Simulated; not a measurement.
# BP: response to strain

Take BP in the zinc blende structure (space group F-43m, No. 216; a = 4.520 Å) as the base. Axes: x, y, z lie along the cube axes.

Strains are applied to the cell and any free atomic positions relax; under biaxial strain the out-of-plane vector relaxes too.

Computed with PBEsol, PAW, 420 eV (no spin-orbit coupling).

Candidates:
(a) biaxial strain +1.50 %, plane normal [001], relaxed out of plane
(b) biaxial strain −3.00 %, plane normal [001], relaxed out of plane
(c) biaxial strain +2.50 %, plane normal [001], relaxed out of plane

Notes on the quantities. energy relative to the base: free energy F.

Q: Order them by energy relative to the base, lowest first.

A: (a) biaxial strain +1.50 %, plane normal [001], relaxed out of plane (+6.1 meV/atom), (c) biaxial strain +2.50 %, plane normal [001], relaxed out of plane (+17 meV/atom), (b) biaxial strain −3.00 %, plane normal [001], relaxed out of plane (+27 meV/atom)

Stability against distortions was not tested.
